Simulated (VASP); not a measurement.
## Li: stress against strain

Li (bcc, Im-3m, 20.145 Å³/atom and stress up to 0.04 GPa in the relaxed cell, cube axes along x, y and z) under an equal strain ε along x and y, with z held. PBE in VASP (plane waves, PAW), 600 eV, 18×18×18 Γ-centred mesh, Methfessel-Paxton smearing 0.10 eV. Against the start cell, which lies near the measured one, the relaxed cell differs by -5.2 % in volume; the values below rest on it. Stress is positive for a compressed cell.

Here s stands for strain and y for stress xx.

| strain (%) | stress xx (GPa) |
|---|---|
| -1.50 | 0.40 |
| -1.00 | 0.25 |
| -0.50 | 0.10 |
| 0.00 | -0.04 |
| 0.50 | -0.18 |
| 1.00 | -0.31 |
| 1.50 | -0.44 |
| 3.00 | ? |

Fit y of the 7 rows that show it with a straight line. Means: s 0, y -0.031. About the means, the sum of products is -1.9600 and the sum of squares of s is 7.0000; the slope is their ratio. Least squares gives y = -0.031 - 0.2800·s. Residuals (row less fit): 0.011, 0.001, -0.009, -0.009, -0.009, 0.001, 0.011; standard error 0.010 (degrees of freedom: 5). The slope gives the elastic constants C11 + C12 = about 28 GPa.

**Question.** Predict the withheld y at s = 3.00 from the fit, and compare with the calculation.

**Answer.** y = -0.031 - 0.2800 × 3.0 = -0.871 GPa. The calculation gives -0.79 GPa, 0.081 GPa above the prediction (6.8 % of the range of y in the table with this row filled in). The row lies outside the fitted rows, so this is an extrapolation. From the scatter of the fitted rows alone, a prediction at this place has a standard error of 0.015 GPa, so the miss is 5.4 times that.

A polynomial of degree 2 through the 12 other runs of the series gives -0.79 there, so most of the miss is curvature that the fit leaves out. In a metal these values are sensitive to mesh and smearing; energies are taken to zero smearing, stresses follow the free energy. Rows are the converged runs of the series near zero and its far end, less any whose ions stayed unrelaxed beside relaxed ones; series whose fitted rows scatter by over a few per cent of the range, as at a crossing or softening among them, aren't shown in this form. Most that stay on the fit to the last digits aren't either.
